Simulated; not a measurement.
Starting structure for a constructed model of the (110) surface of bcc W, a pseudomorphic layer of Ti in the host's stacking (bottom of the slab: a bare face, its two planes held).

```yaml
crystal:
  lattice:
    - [2.75768, 0.00000, 0.00000]
    - [-0.91923, 2.59996, 0.00000]
    - [0.00000, 0.00000, 30.50000]
  atoms:
    - { symbol: W, position: [0.50000, 0.50000, 0.26731] }
    - { symbol: W, position: [0.00000, 0.00000, 0.34113] }
    - { symbol: W, position: [0.50000, 0.50000, 0.41496] }
    - { symbol: W, position: [0.00000, 0.00000, 0.48878] }
    - { symbol: W, position: [0.50000, 0.50000, 0.56260] }
    - { symbol: W, position: [0.00000, 0.00000, 0.63643] }
    - { symbol: Ti, position: [0.50000, 0.50000, 0.73269] }
```

All values below come from PBE (plane waves to 420 eV, PAW).

Model: 7-atom slab, 14.2 Å thick at the start with caps and adatoms, 14x14x1 mesh, Fermi-Dirac 0.1 eV, dipole correction, 2 atoms held, the rest relaxed; start symmetry kept, larger cells not searched; no spin, no spin-orbit, no U. Held atoms (counted from 1): 1, 2.

**Question.** Which atoms move most when this structure relaxes, how far, and what energy is gained?

**Answer.** the energy falls by 0.86 eV. It is one candidate, not shown to be the stable structure of the face. Moves over a fifth of the largest (Å, atoms counted from 1):

```tsv
atom	Δx	Δy	Δz
Ti7	0.00	0.00	-0.76
```

Path of the relaxation:

```json
[
 {"step": "1", "E − E_final (eV)": "0.860", "largest force component (eV/Å)": "1.616"},
 {"step": "2", "E − E_final (eV)": "0.400", "largest force component (eV/Å)": "1.425"},
 {"step": "3", "E − E_final (eV)": "0.131", "largest force component (eV/Å)": "0.721"},
 {"step": "4", "E − E_final (eV)": "0.027", "largest force component (eV/Å)": "0.258"},
 {"step": "5", "E − E_final (eV)": "0.000", "largest force component (eV/Å)": "0.031"},
 {"step": "6", "E − E_final (eV)": "0.000", "largest force component (eV/Å)": "0.001"}
]
```
